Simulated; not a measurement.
Starting structure for a constructed model of the (110) surface of bcc Nb, p(2x2), one Nb adatom (bottom of the slab: a bare face, its two planes held).

```yaml
crystal:
  lattice:
    - [5.73464, 0.00000, 0.00000]
    - [-1.91155, 5.40667, 0.00000]
    - [0.00000, 0.00000, 31.00000]
  atoms:
    - { symbol: Nb, position: [0.25000, 0.25000, 0.26330] }
    - { symbol: Nb, position: [0.25000, 0.75000, 0.26330] }
    - { symbol: Nb, position: [0.75000, 0.25000, 0.26330] }
    - { symbol: Nb, position: [0.75000, 0.75000, 0.26330] }
    - { symbol: Nb, position: [0.50000, 0.50000, 0.33882] }
    - { symbol: Nb, position: [0.50000, 0.00000, 0.33882] }
    - { symbol: Nb, position: [0.00000, 0.50000, 0.33882] }
    - { symbol: Nb, position: [0.00000, 0.00000, 0.33882] }
    - { symbol: Nb, position: [0.75000, 0.75000, 0.41434] }
    - { symbol: Nb, position: [0.75000, 0.25000, 0.41434] }
    - { symbol: Nb, position: [0.25000, 0.75000, 0.41434] }
    - { symbol: Nb, position: [0.25000, 0.25000, 0.41434] }
    - { symbol: Nb, position: [0.00000, 0.00000, 0.48986] }
    - { symbol: Nb, position: [0.00000, 0.50000, 0.48986] }
    - { symbol: Nb, position: [0.50000, 0.00000, 0.48986] }
    - { symbol: Nb, position: [0.50000, 0.50000, 0.48986] }
    - { symbol: Nb, position: [0.25000, 0.25000, 0.56538] }
    - { symbol: Nb, position: [0.25000, 0.75000, 0.56538] }
    - { symbol: Nb, position: [0.75000, 0.25000, 0.56538] }
    - { symbol: Nb, position: [0.75000, 0.75000, 0.56538] }
    - { symbol: Nb, position: [0.50000, 0.50000, 0.64090] }
    - { symbol: Nb, position: [0.50000, 0.00000, 0.64090] }
    - { symbol: Nb, position: [0.00000, 0.50000, 0.64090] }
    - { symbol: Nb, position: [0.00000, 0.00000, 0.64090] }
    - { symbol: Nb, position: [0.75000, 0.75000, 0.73670] }
```

Level of theory: PBE (plane waves to 420 eV, PAW).

Set-up: 25 atoms, 14.7 Å thick at the start; mesh 7x7x1; 0.1 eV smearing; dipole correction on; 8 atoms held, the rest relaxed; held to the start's symmetry, so lower structures may exist; no spin, no spin-orbit, no U. Held atoms (counted from 1): 1, 2, 3, 4, 5, 6, 7, 8.

Which atoms move most when this structure relaxes, how far, and what energy is gained?

the energy falls by 3.54 eV. In PBE it lies 0.18 eV a 1x1 cell over the lowest computed structure of the same composition (one added row of Nb in 4). Moves over a fifth of the largest (Å, atoms counted from 1):

```tsv
atom	Δx	Δy	Δz
Nb25	0.00	0.00	-1.19
```

Path of the relaxation:

| step | E − E_final (eV) | largest force component (eV/Å) |
|---|---|---|
| 1 | 3.542 | 3.580 |
| 2 | 2.696 | 3.886 |
| 4 | 0.994 | 3.254 |
| 5 | 0.409 | 1.943 |
| 7 | 0.067 | 0.548 |
| 8 | 0.006 | 0.078 |
| 10 | 0.000 | 0.012 |
| 11 | 0.000 | 0.011 |
